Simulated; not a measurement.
```yaml
crystal:
  lattice:
    - [3.65679, 0.00000, 0.00000]
    - [-1.82839, 3.16687, 0.00000]
    - [0.00000, 0.00000, 44.95660]
  atoms:
    - { symbol: Be, position: [0.00000, 0.00000, 0.00000] }
    - { symbol: Se, position: [0.00000, 0.00000, 0.05011] }
    - { symbol: Be, position: [0.66667, 0.33333, 0.06682] }
    - { symbol: Se, position: [0.66667, 0.33333, 0.11666] }
    - { symbol: Be, position: [0.33333, 0.66667, 0.13331] }
    - { symbol: Se, position: [0.33333, 0.66667, 0.18317] }
    - { symbol: Be, position: [0.00000, 0.00000, 0.19992] }
    - { symbol: Se, position: [0.00000, 0.00000, 0.25004] }
    - { symbol: Be, position: [0.33333, 0.66667, 0.26675] }
    - { symbol: Se, position: [0.33333, 0.66667, 0.31658] }
    - { symbol: Be, position: [0.66667, 0.33333, 0.33333] }
    - { symbol: Se, position: [0.66667, 0.33333, 0.38344] }
    - { symbol: Be, position: [0.33333, 0.66667, 0.40016] }
    - { symbol: Se, position: [0.33333, 0.66667, 0.44999] }
    - { symbol: Be, position: [0.00000, 0.00000, 0.46664] }
    - { symbol: Se, position: [0.00000, 0.00000, 0.51650] }
    - { symbol: Be, position: [0.66667, 0.33333, 0.53326] }
    - { symbol: Se, position: [0.66667, 0.33333, 0.58337] }
    - { symbol: Be, position: [0.00000, 0.00000, 0.60008] }
    - { symbol: Se, position: [0.00000, 0.00000, 0.64991] }
    - { symbol: Be, position: [0.33333, 0.66667, 0.66666] }
    - { symbol: Se, position: [0.33333, 0.66667, 0.71677] }
    - { symbol: Be, position: [0.00000, 0.00000, 0.73349] }
    - { symbol: Se, position: [0.00000, 0.00000, 0.78332] }
    - { symbol: Be, position: [0.66667, 0.33333, 0.79997] }
    - { symbol: Se, position: [0.66667, 0.33333, 0.84983] }
    - { symbol: Be, position: [0.33333, 0.66667, 0.86659] }
    - { symbol: Se, position: [0.33333, 0.66667, 0.91670] }
    - { symbol: Be, position: [0.66667, 0.33333, 0.93341] }
    - { symbol: Se, position: [0.66667, 0.33333, 0.98324] }
```

Computed with PBE (plane waves to 420 eV, PAW). No spin–orbit coupling; PBE gaps are too small against experiment. Its k-point mesh 9×9×1, Fermi–Dirac width 0.01 eV.

### Question
Which polytype is this, and how does it compare with the cubic form?

### Answer
BeSe 15R (hcchc), stacking ACBABCBACABACBC, hexagonality 40 %, space group R3m (a stacking that need not occur in nature); +2.0 meV/atom against 3C, layer spacing over a = 0.8196 (ideal 0.8165).
